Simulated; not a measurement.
The reference is InAgTe2 in the chalcopyrite structure (space group I-42d, No. 122; a = 6.569 Å, c = 13.003 Å). Axes: x, y, z lie along a, b, c of the conventional cell.

Calculations: PBE/PAW, without spin-orbit coupling.

The change: tensor shear ε_xy = +2.18 % (engineering shear γ = 0.0436), atoms relaxed at fixed cell.

**Question.** Predict the stress tensor and what it implies for the stiffness.

**Answer.** Stress of the strained cell less that of the base (GPa, compression positive):
```
   0.00   -0.83    0.00
  -0.83    0.00    0.00
   0.00    0.00    0.00
```

Then −Δσ/γ with γ = 2ε = 0.0436 gives secant stiffness values (nonlinear terms included at this strain): C66 ≈ 19 GPa.

Whether these cells are dynamically stable was not tested.
